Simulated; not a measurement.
Starting structure for CO on the 1x1 (110) surface of rutile SnO2 (cut with top plane O), one in a 2x1 cell, started at the site 'over O at depth 1.3 Å'.

Host crystal: rutile SnO2, with a band gap (PBE, scalar-relativistic without spin-orbit coupling).

```yaml
crystal:
  lattice:
    - [6.47684, 0.00000, 0.00000]
    - [0.00000, 6.82701, 0.00000]
    - [0.00000, 0.00000, 32.00000]
  atoms:
    - { symbol: O, position: [0.00000, 0.00000, 0.29566] }
    - { symbol: O, position: [0.50000, 0.00000, 0.29566] }
    - { symbol: O, position: [0.25000, 0.68503, 0.33540] }
    - { symbol: O, position: [0.75000, 0.68503, 0.33540] }
    - { symbol: O, position: [0.25000, 0.31497, 0.33540] }
    - { symbol: O, position: [0.75000, 0.31497, 0.33540] }
    - { symbol: Sn, position: [0.00000, 0.50000, 0.34506] }
    - { symbol: Sn, position: [0.50000, 0.50000, 0.34506] }
    - { symbol: Sn, position: [0.25000, 0.00000, 0.33265] }
    - { symbol: Sn, position: [0.75000, 0.00000, 0.33265] }
    - { symbol: O, position: [0.00000, 0.00000, 0.37853] }
    - { symbol: O, position: [0.50000, 0.00000, 0.37853] }
    - { symbol: O, position: [0.00000, 0.50000, 0.40808] }
    - { symbol: O, position: [0.50000, 0.50000, 0.40808] }
    - { symbol: O, position: [0.25000, 0.19528, 0.44605] }
    - { symbol: O, position: [0.75000, 0.19528, 0.44605] }
    - { symbol: O, position: [0.25000, 0.80472, 0.44605] }
    - { symbol: O, position: [0.75000, 0.80472, 0.44605] }
    - { symbol: Sn, position: [0.00000, 0.00000, 0.44265] }
    - { symbol: Sn, position: [0.50000, 0.00000, 0.44265] }
    - { symbol: Sn, position: [0.25000, 0.50000, 0.45068] }
    - { symbol: Sn, position: [0.75000, 0.50000, 0.45068] }
    - { symbol: O, position: [0.00000, 0.50000, 0.49078] }
    - { symbol: O, position: [0.50000, 0.50000, 0.49078] }
    - { symbol: O, position: [0.00000, 0.00000, 0.50922] }
    - { symbol: O, position: [0.50000, 0.00000, 0.50922] }
    - { symbol: O, position: [0.25000, 0.69528, 0.55395] }
    - { symbol: O, position: [0.75000, 0.69528, 0.55395] }
    - { symbol: O, position: [0.25000, 0.30472, 0.55395] }
    - { symbol: O, position: [0.75000, 0.30472, 0.55395] }
    - { symbol: Sn, position: [0.00000, 0.50000, 0.55735] }
    - { symbol: Sn, position: [0.50000, 0.50000, 0.55735] }
    - { symbol: Sn, position: [0.25000, 0.00000, 0.54932] }
    - { symbol: Sn, position: [0.75000, 0.00000, 0.54932] }
    - { symbol: O, position: [0.00000, 0.00000, 0.59192] }
    - { symbol: O, position: [0.50000, 0.00000, 0.59192] }
    - { symbol: O, position: [0.00000, 0.50000, 0.62147] }
    - { symbol: O, position: [0.50000, 0.50000, 0.62147] }
    - { symbol: O, position: [0.25000, 0.18503, 0.66460] }
    - { symbol: O, position: [0.75000, 0.18503, 0.66460] }
    - { symbol: O, position: [0.25000, 0.81497, 0.66460] }
    - { symbol: O, position: [0.75000, 0.81497, 0.66460] }
    - { symbol: Sn, position: [0.00000, 0.00000, 0.65494] }
    - { symbol: Sn, position: [0.50000, 0.00000, 0.65494] }
    - { symbol: Sn, position: [0.25000, 0.50000, 0.66735] }
    - { symbol: Sn, position: [0.75000, 0.50000, 0.66735] }
    - { symbol: O, position: [0.00000, 0.50000, 0.70434] }
    - { symbol: O, position: [0.50000, 0.50000, 0.70434] }
    - { symbol: C, position: [0.25000, 0.18503, 0.71997] }
    - { symbol: O, position: [0.25000, 0.18503, 0.75590] }
```

The numbers are results of PBE with D3(BJ) dispersion (plane waves to 420 eV, PAW), not measurements.

Slab: 50 atoms, 13.1 Å thick at the start under the adsorbate; k 3x3x1, smearing 0.01 eV, dipole-corrected; 22 atoms held, the rest relaxed; start symmetry kept, larger cells not searched; no spin, no spin-orbit, no U. Held atoms (counted from 1): 1, 2, 3, 4, 5, 6, 7, 8, 9, 10, 11, 12, 13, 14, 15, 16, 17, 18, 19, 20, 21, 22.

Question: Which atoms move most when this structure relaxes, how far, and what energy is gained?

Answer: the energy falls by 3.24 eV. At the end no host atom lies within bonding distance. In D3-corrected PBE it is, or lies within 0.03 eV of, the lowest of the starts that converged. Moves over a fifth of the largest (Å, atoms counted from 1):

```
atom    Δx     Δy    Δz
----  ----  -----  ----
C49   0.00  -0.48  1.21
O50   0.00   0.10  1.03
```

Path of the relaxation:

```csv
step,E − E_final (eV),largest force component (eV/Å)
1,3.236,7.049
3,0.746,1.599
5,0.135,0.730
7,0.018,0.898
10,0.001,0.040
12,0.000,0.089
14,0.000,0.009
16,0.000,0.015
```
